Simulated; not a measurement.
Consider TeO₂ (space group P2_12_12_1, No. 19; a = 4.835 Å, b = 4.840 Å, c = 7.469 Å).

Structures relaxed with plane-wave PAW DFT at the PBEsol level (unnamed code 420 eV), spin-orbit coupling left out, earlier PAW set.

Base:

Simulated powder pattern, Co Kα, λ = 1.79026 Å (kinematic, ideal powder, no thermal factors, no anomalous dispersion; the 10 strongest lines at most, above 2 %, up to 2θ = 90°):

```
2θ (°)  I/Imax (%)    hkl
------  ----------  -----
30.34           84  (110)
33.46          8.0  (111)
35.25          100  (102)
43.42           11  (020)
43.47           11  (200)
57.12           31  (122)
57.15           31  (212)
57.29          7.8  (004)
63.12           11  (220)
66.21           19  (114)
```

After one change:

Simulated powder pattern, Co Kα, λ = 1.79026 Å (kinematic, ideal powder, no thermal factors, no anomalous dispersion; the 10 strongest lines at most, above 2 %, up to 2θ = 90°):

| 2θ (°) | I/Imax (%) |
|---|---|
| 30.86 | 84 |
| 35.69 | 100 |
| 44.19 | 11 |
| 44.21 | 11 |
| 57.88 | 7.9 |
| 58.06 | 64 |
| 64.29 | 11 |
| 67.03 | 19 |
| 75.60 | 13 |
| 75.74 | 7.4 |

**Question.** Which of these changes matches the shifts?
(A) pressure 30 GPa
(B) pressure 0.9 GPa
(C) pressure 2.1 GPa

**Answer.** C, pressure 2.1 GPa. Its volume per atom is 13.96 Å³ against 14.56 Å³, and its space group is P2_12_12_1 (No. 19).

From pressure 30 GPa on, the axis ratios lie over 15 % from the base's, so the cell there is far from its starting form. Load acts through the strain it causes; cell and atoms are relaxed under it. Stability against distortions was not tested. No other phases were tried under pressure. Along this pressure series the structure jumps between pressure 4.5 GPa and pressure 9 GPa; cells beyond that are another form of it.
